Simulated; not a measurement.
The band gap in a series of structures.

Cell A: Si (diamond, Fd-3m), 2 atoms in the cell, k-point mesh 10×10×10 on the run's own vectors.
```
CELL_PARAMETERS angstrom
      0.00000     2.73485     2.73485
      2.73485     0.00000     2.73485
      2.73485     2.73485     0.00000
ATOMIC_POSITIONS crystal
  Si 0.75000 0.75000 0.75000
  Si 0.50000 0.50000 0.50000
```

Cell B: Si (I4₁/amd), 2 atoms in the cell; this is a cell whose start was taken from, or built on, an entry of a structure database, and that this text hasn't matched to a measured one, k-point mesh 14×14×14 on the run's own vectors.
```xyz
2
Lattice="0.0000 0.0000 2.6701 -2.3984 2.3984 1.3350 -2.3984 -2.3984 1.3350" Properties=species:S:1:pos:R:3 pbc="T T T"
Si     0.0000     0.0000     1.3350
Si    -2.3984     0.0000     3.3376
```

Cell C: Si (R-3), 8 atoms in the cell; this is a cell whose start was taken from, or built on, an entry of a structure database, and that this text hasn't matched to a measured one, k-point mesh 8×8×8 on the run's own vectors.
```
Si
1.0
    0.00000     0.00000     5.66272
   -4.72169    -2.72607    -1.88757
    4.72169    -2.72607    -1.88757
Si
8
Direct
  0.52163   0.50185   0.80373
  0.47837   0.49815   0.19627
  0.71790   0.19627   0.69812
  0.28210   0.80373   0.30188
  0.01978   0.30188   0.49815
  0.98022   0.69812   0.50185
  0.71398   0.00000   0.00000
  0.28602   0.00000   0.00000
```

Computed with an electronic-structure code (plane waves, PAW), its PAW set soft_1, cutoff 500 eV. The structures are at rest with PBE; other levels are single points on them. Neutral cells; Fermi-Dirac smearing of at most 0.05 eV in the solids, energies taken to zero width. The lattices are those relaxed with PBE, so at other levels the solids can be strained. The structures are the rest points that the relaxations reached, not proven lowest. A dispersion term ran beside these levels; it doesn't touch the electrons. Gaps are highest filled to lowest empty Kohn-Sham level on the run's k-point mesh, states of defects and surfaces included; edges off the mesh make the true gap smaller, and under 0.08 eV counts as none; a gap is called direct where the least direct separation is within 0.02 eV of it.

**Question.** What does r2SCAN give for the band gap of each cell (eV)?

**Answer.** 
```csv
cell,r2SCAN
A,0.80 (indirect)
B,none
C,none
```

With r2SCAN the value is lowest for B and C and highest for A.

The program is an electronic-structure code.
